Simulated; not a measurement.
# How far PBE and PBEsol part for Cs, x(Na) = 0.75, 4 atoms, P2/m

Consider Cs in the bcc (W type) structure (space group Im-3m, No. 229; a = 6.157 Å).

(Cell as relaxed with PBE.)

Levels (PAW): PBE (420 eV, no SOC); PBEsol (420 eV, no SOC).

Each level relaxes its own structure.

| base | PBE | PBEsol |
|---|---|---|
| volume per atom | 116.70 Å³ | 108.57 Å³ |
| lattice parameter a | 6.157 Å | 6.011 Å |
| band gap | zero | zero |

The change: Na replaces 75.0 % of the Cs, ordered in a cell of 4 atoms (starting symmetry P2/m) and fully relaxed.

| quantity | PBE | PBEsol |
|---|---|---|
| volume per atom | 52.76 Å³ | ? |
| mixing energy (to 0.01 eV only: unlike meshes or grids) | +0.04 eV/atom | ? |
| band gap | zero | ? |

Given the PBE results, estimate those of PBEsol.


- volume per atom, PBEsol: 50.35 Å³
- mixing energy (to 0.01 eV only: unlike meshes or grids), PBEsol: +0.04 eV/atom
- band gap, PBEsol: zero

PBE's volume per atom lies 2.41 Å³ above PBEsol's (4.8 %); the two agree on the mixing energy and band gap. Neither level is exact; PBEsol is the comparison here, not a measurement.

These are small ordered cells, not random alloys; other orderings at the same x differ. No phonon test of stability was made. The final runs are not spin-polarised. Under x(Na) = 0.75, 4 atoms, P2/m and x(Na) = 0.75, 4 atoms, P2/m the cell changed shape so far that it is another structure.
